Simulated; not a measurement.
**TaN: biaxial strain −1.08 %, plane normal [001], relaxed out of plane**

The reference is TaN in the rock salt structure (space group Fm-3m, No. 225; a = 4.4165 Å; relaxed with 0.1 eV smearing). Axes: x, y, z lie along the cube axes.

Modification: biaxial strain −1.08 %, plane normal [001], relaxed out of plane (Cartesian); in-plane vectors clamped, the third vector and the atoms free.

All numbers come from PBE, no spin-orbit coupling, earlier PAW set. Settings: 23×23×23 k-points, 0.1 eV Fermi–Dirac smearing.

```csv
quantity,base,changed,shift
space group,Fm-3m (No. 225),I4/mmm (No. 139),–
shortest interatomic distance,2.208 Å,2.184 Å,-0.024 Å
energy relative to the base (free energy F),0 meV/atom,+6.6 meV/atom,+6.6 meV/atom
"pressure (mean of the normal stresses, compression positive)",0.0 GPa,6.2 GPa,+6.2 GPa
band gap,zero,zero,–
out-of-plane strain,–,+0.43 %,–
ratio −ε⊥/ε∥,–,0.40,–
mean in-plane stress (compression positive),–,+9.3 GPa,–
```

Final structure (turned so that z lies along the plane normal):

```
TaN
1.0
    3.08921     0.00000     0.00000
    0.00000     3.08921     0.00000
    1.54460    -1.54460     2.21771
N Ta
1 1
Direct
  0.00000   0.00000   0.00000
  0.50000   0.50000   0.00000
```

Stability against distortions was not tested. The final runs are not spin-polarised. This is not the structure that TaN has at room temperature and ambient pressure.
